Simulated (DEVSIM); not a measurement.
Device: Pt/ZrO2/p-Si capacitor, at 300 K.

| layer (left to right) | material | thickness (nm) | Na (cm⁻³) |
|---|---|---|---|
| 1 | ZrO2 | 15.0 | - |
| 2 | Si | 1700 | 1.2e17 |

Metal gate on the left, work function 5.6 eV. Fixed charge at the semiconductor interface -2.7e11 cm⁻² (in units of +e); no interface traps.

The device is made up for the run: typed textbook-type constants, with dimensions and the other settings drawn at random. Values at 300 K; Nc and Nv go as T^1.5, mobilities as T to minus their exponent, the gap by Varshni's rule with the affinity fixed.

| parameter | ZrO2 | Si |
|---|---|---|
| gap (eV) | 5.7 | 1.124 |
| affinity (eV) | 2.6 | 4.05 |
| permittivity | 25 | 11.7 |
| Nc (cm⁻³) | - | 2.86e19 |
| Nv (cm⁻³) | - | 3.1e19 |
| Varshni α (eV/K) | - | 0.000473 |
| Varshni β (K) | - | 636 |

Simulated with DEVSIM: 1D Poisson equation in equilibrium, Boltzmann statistics, complete ionisation; no quantum confinement or tunnelling. Metal contacts follow the ideal Schottky-Mott rule: no Fermi-level pinning, no interface dipoles.

The temperature was swept, all else fixed.

```json
[
 {"temperature (K)": "250", "minimum of the low-frequency capacitance (μF/cm²)": "0.105", "threshold voltage (band bending 2φF) (V)": "1.60", "flat-band voltage (V)": "0.56"},
 {"temperature (K)": "300", "minimum of the low-frequency capacitance (μF/cm²)": "0.113", "threshold voltage (band bending 2φF) (V)": "1.56", "flat-band voltage (V)": "0.60"},
 {"temperature (K)": "350", "minimum of the low-frequency capacitance (μF/cm²)": "0.119", "threshold voltage (band bending 2φF) (V)": "1.53", "flat-band voltage (V)": "0.64"},
 {"temperature (K)": "400", "minimum of the low-frequency capacitance (μF/cm²)": "0.132", "threshold voltage (band bending 2φF) (V)": "1.49", "flat-band voltage (V)": "0.69"},
 {"temperature (K)": "450", "minimum of the low-frequency capacitance (μF/cm²)": "0.141", "threshold voltage (band bending 2φF) (V)": "1.45", "flat-band voltage (V)": "0.74"},
 {"temperature (K)": "500", "minimum of the low-frequency capacitance (μF/cm²)": "0.158", "threshold voltage (band bending 2φF) (V)": "1.41", "flat-band voltage (V)": "0.79"}
]
```

From the first row to the last the minimum of the low-frequency capacitance goes from 0.105 to 0.158. From the first row to the last the threshold voltage (band bending 2φF) goes from 1.60 to 1.41.
